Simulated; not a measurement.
Take InAs in the zinc blende structure (space group F-43m, No. 216) as the base.

```yaml
crystal:
  lattice:
    - [0.00000, 3.04368, 3.04368]
    - [3.04368, 0.00000, 3.04368]
    - [3.04368, 3.04368, 0.00000]
  atoms:
    - { symbol: As, position: [0.75000, 0.75000, 0.75000] }
    - { symbol: In, position: [0.00000, 0.00000, 0.00000] }
```

The other end (x = 1) is GaAs in the zinc blende structure (space group F-43m, No. 216): 22.66 Å³/atom, gap 0.42 eV.

Level of theory: plane-wave PAW DFT at the PBEsol level (unnamed code 420 eV), no spin-orbit coupling, earlier PAW set.

Perturbation: Ga replaces 50.0 % of the In, ordered in a cell of 4 atoms (starting symmetry P-4m2) and fully relaxed.

Tabulated Pauling electronegativity and covalent radius: In 1.78, 1.42 Å; Ga 1.81, 1.22 Å.

Starting cell:

```
CELL_PARAMETERS angstrom
      0.00000    -2.94057    -2.94057
      0.00000    -2.94057     2.94057
     -5.88114     0.00000     0.00000
ATOMIC_POSITIONS crystal
  As 0.50000 0.00000 0.25000
  As 0.00000 0.50000 0.75000
  In 0.00000 0.00000 0.00000
  Ga 0.50000 0.50000 0.50000
```

Question: What does the calculation give for the mixing energy, deviation of the volume from the linear and mean first-shell distances after the change?

Answer: The mixing energy comes out as +0.02 eV/atom (to 0.01 eV only: unlike meshes or grids); the deviation of the volume from the linear (Vegard-type) interpolation comes out as -0.3 %; the mean first-shell distances comes out as In–As 2.613 Å (end compound 2.636 Å), Ga–As 2.478 Å (end compound 2.451 Å).

These are small ordered cells, not random alloys; other orderings at the same x differ. Whether these cells are dynamically stable was not tested. The final runs are not spin-polarised. A zero or small gap of InGaAs2 and InAs can be the functional's error rather than a property of the material.
